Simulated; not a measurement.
## A computed series for NbN: point defects

Start from a 16-atom supercell of NbN in the rock salt structure (space group Fm-3m, No. 225; a = 4.421 Å) at its relaxed geometry.

One neutral defect a cell, atoms relaxed at fixed cell.

Calculations: PBE/PAW, no spin-orbit coupling, earlier PAW set.

| case | largest displacement of a host atom from its site in the perfect cell | pressure |
|---|---|---|
| perfect supercell | – | 0.1 GPa |
| H interstitial (started 1.73 Å from the nearest host atom), symmetric start | 0.23 Å | 4.5 GPa |
| Li interstitial (started 1.56 Å from the nearest host atom) | 0.33 Å | 13.6 GPa |
| B on a N site | 0.19 Å | 5.2 GPa |

In so small a cell the defect repeats every few ångströms: this is an ordered compound, not a dilute defect. The H cell started unshaken, so it could not break its starting symmetry and may sit on a saddle; the Li and B cells started slightly shaken. The perfect cell was held in its cubic symmetry, though rocksalt NbN is prone to distort. The cell with B ended in the lower symmetry R3m, so its displacements may partly reflect the host's own instability. All final runs are without spin polarisation.
